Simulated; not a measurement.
# Input and output of a self-consistent single point for Si2W (P1, 3 atoms in the cell) (unnamed code)

Method: PBE, PAW files (plane waves; the unnamed code).

The input file:

Unnamed-code input:
```yaml
crystal:
  lattice:
    - [-1.60736500, 1.60736500, 3.90103000]
    - [1.60736500, -1.60736500, 3.90103000]
    - [1.60736500, 1.60736500, -3.90103000]
  atoms:
    - { symbol: Si, position: [0.33362500, 0.33915700, 0.00221800] }
    - { symbol: Si, position: [0.66593800, 0.66310700, -0.00380400] }
    - { symbol: W, position: [0.00043700, -0.00226500, 0.00158500] }
basis:
  ecutwfc: 30.9 Ry
kpoints:
  mp_grid: { grid: [7, 7, 9] }
hamiltonian:
  xc: pbe
  pseudopotentials: { paw: { folder: ./paw }, kind: paw }
scf:
  occupations: { method: fermi_dirac, width: 0.0073 Ry }
output:
  forces: true
  eigenvalues: true
  stress: true
```

Output (repeated stretches shortened):

```
Pseudopotentials: kind: paw
Pseudopotential: Si, paw, valence charge 4
Pseudopotential: W, paw, valence charge 14
Crystal: 3 atoms, lattice volume = 40.315 Å³
Basis set: ecut = 420.4159175005146 eV, 793 PW (Γ), exchange–correlation on 64×64×64 points (8 copies of the dense FFT grid, shifted against one another)
Bands: 15, of which v1, the nominal top of the filled ones, is band 11 counted from 1 (10 counted from 0)
Symmetry: 1 space group operations
Space group: P1 (ITA 1), of the structure as read, at distance tolerance 3.4e-5 Å
k-points: 221 of 441 (time reversal used)
Initial density: superposition of atomic densities (chi_scale 0.1, normalization cell, long waves kept (reshape's long-wave potential 0.00 eV rms))
Initial wavefunctions: pseudopotential atomic-orbital guess
Eigensolver: davidson
Functional: x = pbe(κ = 0.804, μ = 0.2195149727645171), c = pbe(β = 0.06672455060314922)
SCF iter   1: F=—  HF=-11658.862609 eV  |F-HF|=—  |Δ(HF+E_count)|=         —  Δρ=5.05e-2  dr2=1.08e0  ethr=3.10e-3  ⟨swp⟩=5.7  Hψ=19818  notcnv=0
all-band conjugate gradients solve this SCF's bands
preconditioner: auto → Kerker (q_TF=auto, 2.466 Å⁻¹)
SCF iter   2: F=—  HF=-11658.613326 eV  |F-HF|=—  |Δ(HF+E_count)|=   2.49e-1  Δρ=2.66e-2  dr2=2.20e-1  ethr=3.10e-3  ⟨swp⟩=2.2  Hψ=6309  notcnv=0
SCF iter   3: F=—  HF=-11658.549293 eV  |F-HF|=—  |Δ(HF+E_count)|=   6.40e-2  Δρ=7.28e-3  dr2=1.67e-2  ethr=1.00e-3  ⟨swp⟩=2.8  Hψ=6117  notcnv=0
SCF iter   4: F=—  HF=-11658.544475 eV  |F-HF|=—  |Δ(HF+E_count)|=   4.82e-3  Δρ=5.56e-4  dr2=6.99e-5  ethr=7.60e-5  ⟨swp⟩=2.4  Hψ=5388  notcnv=0
SCF iter   5: F=—  HF=-11658.544475 eV  |F-HF|=—  |Δ(HF+E_count)|=   6.76e-7  Δρ=7.18e-5  dr2=1.61e-6  ethr=3.18e-7  ⟨swp⟩=2.6  Hψ=5629  notcnv=0
SCF iter   6: F=-11658.544475 eV  HF=-11658.544475 eV  |F-HF|=9.11e-9  |Δ(HF+E_count)|=   1.38e-7  Δρ=1.48e-5  dr2=7.79e-8  ethr=4.55e-10  ⟨swp⟩=6.6  Hψ=15995  notcnv=0
SCF 1 converged in 6 iterations: F = -11658.544475 eV  dr2 = 7.79e-8
SCF converged after 6 iterations
Free energy (F): -11658.544475 eV
Harris-Foulkes:  -11658.544475 eV  (|F-HF|=9.11e-9)
Internal energy: -11658.533303 eV  (E = F + TS)
E sigma→0 (E₀):  -11658.538889 eV
Entropy (-TS):   -0.011172 eV (-3.724 meV/atom)
Fermi energy:    16.699089 eV
--- Per-component energies (eV) ---
  E_band       = -80.983775
  E_kinetic    = 513.200303
  E_local      = -880.906782  (includes V_loc(G=0)·N_el)
  E_nonlocal   = 18.294790
  E_hartree    = 383.403050
  E_xc         = -385.124964
  E_vxc        = -333.077731  (∫ρ·V_xc dr)
  E_paw        = -9600.851407  (= ΣΔE_a)
  E_vpaw       = -165.304700  (= ΣTr[D̂ρ^β])
  E_aug_tail   = 0.000210  (compensation charges beyond the density's cutoff)
  E_ewald      = -1706.548503
  E_smearing   = -0.011172  (= −TS)
  E_closure    = -0.000000  (closes the sum)
  Σ components = -11658.544475   (vs F -11658.544475, Δ=0.00e0)
--- Forces (eV/Å), atoms counted from 1 ---
  atom   1  Si    -0.15531096     0.08298996    -0.17318239
  atom   2  Si     0.11848184     0.02969875    -0.13210200
  atom   3  W      0.03682862    -0.11268652     0.30529243
  max |Σ_I F_I| component: 8.04e-6 eV/Å
--- Stress (GPa, compression-positive) ---
        3.485108      -0.039528       0.163223
       -0.039528       3.487584      -0.051428
        0.163223      -0.051428       5.694371
  P = ⅓ Tr σ = 4.2224 GPa (42.224 kbar)
  The stress holds the Pulay correction. Without it, at fixed plane waves, as pw.x and ABINIT print it: P = 4.1810 GPa
--- Band table (eV; the first three rows and the last of 221) ---
  k-point 0: bands = ["-57.0771", "-21.3547", "-21.3304", "-21.3276", "2.6144", "9.8588", "13.0359", "13.3918", "13.8394", "13.8411", "17.3175", "19.4449", "19.6258", "19.7876", "19.8038"]
  k-point 1: bands = ["-57.0754", "-21.3572", "-21.3529", "-21.3445", "3.0114", "10.2088", "12.1146", "12.9549", "13.4848", "14.7674", "15.6903", "19.1085", "20.0447", "20.1222", "20.5819"]
  k-point 2: bands = ["-57.0709", "-21.4149", "-21.4058", "-21.3365", "4.1293", "10.8374", "11.3482", "11.4973", "13.6854", "13.8035", "14.9195", "19.6355", "20.2699", "20.4866", "20.7217"]
  k-point 220: bands = ["-57.0679", "-21.4698", "-21.4239", "-21.3305", "5.2266", "9.4598", "10.8944", "12.4901", "13.3175", "14.0218", "14.1817", "19.0508", "19.5464", "20.2901", "20.9754"]
```

The run converged in 6 iterations.

The starting cell comes from a database of computed structures (which also holds hypothetical and non-ambient phases and stackings), without a prior relaxation at this level. Its atoms were displaced at random from the sites of space group no. 139. Spin-orbit coupling is off. Spin polarisation is off. With a pressure of about 4 GPa the cell is away from its equilibrium volume at this level. The unnamed code's pressure includes its estimate of the finite-basis (Pulay) stress.
